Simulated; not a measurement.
The parent structure is SnPbO$_{3}$ in the cubic perovskite structure (space group Pm-3m, No. 221; a = 4.2196 Å; a model cell, its experimental status unchecked). Axes: x, y, z lie along the cube axes.

Computed with PBEsol/PAW, scalar-relativistic without spin-orbit coupling.

Strains are applied to the cell and any free atomic positions relax; under biaxial strain the out-of-plane vector relaxes too; under stress the whole cell relaxes.

One change was made to it. Results:

```tsv
quantity	base	after
energy relative to the base (free energy F)	0 meV/atom	+12 meV/atom
shortest interatomic distance	2.110 Å	2.065 Å
```

**Question.** Which change produced these results?
A. uniaxial stress, 2 GPa compression along z
B. biaxial strain −0.64 %, plane normal [111], relaxed out of plane
C. biaxial strain −2.13 %, plane normal [001], relaxed out of plane

**Answer.** C, biaxial strain −2.13 %, plane normal [001], relaxed out of plane. For comparison, the energy relative to the base in the other runs: uniaxial stress, 2 GPa compression along z gives +0.9 meV/atom; biaxial strain −0.64 %, plane normal [111], relaxed out of plane gives +0.7 meV/atom.

Without a gap, meshes like the base's 11×11×11 leave anisotropic stresses uncertain by several tenths of a GPa, and small strain energies with them. Beyond what the load breaks, stability against distortions was not tested. The final runs are not spin-polarised. Many cubic perovskites are stable only at high temperature; tilts and polar distortions were not tested.
